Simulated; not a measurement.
## NaI, thickness series

Consider NaI in the rock salt structure (space group Fm-3m, No. 225; a = 6.529 Å). Axes: x, y, z lie along the cube axes.

Free-standing slabs (2 atom(s) a layer) normal to the z axis with 15 Å of vacuum; in-plane cell held at bulk.

The values are results of plane-wave PAW DFT at the PBE level (unnamed code 420 eV), without spin-orbit coupling, not measurements.

Computed cases, in order: 1 layer; 2 layers; 3 layers; 4 layers; 5 layers; 6 layers; 7 layers.

Task: Between which two neighbouring cases does the gap turn between direct and indirect?

Result: Between 2 layers (3.82 eV, indirect, k = (0, 0.286, 0) in the run's primitive reciprocal basis → Γ) and 3 layers (3.72 eV, direct at Γ). The whole series: 1 layer: 3.64 eV, indirect, M → Γ; 2 layers: 3.82 eV, indirect, k = (0, 0.286, 0) in the run's primitive reciprocal basis → Γ; 3 layers: 3.72 eV, direct at Γ; 4 layers: 3.70 eV, direct at Γ; 5 layers: 3.66 eV, direct at Γ; 6 layers: 3.65 eV, direct at Γ; 7 layers: 3.63 eV, direct at Γ.

Spin-orbit coupling, missing from the scalar runs, can matter with I. Whether these cells are dynamically stable was not tested. k-point labels follow each cell's own Brillouin zone.
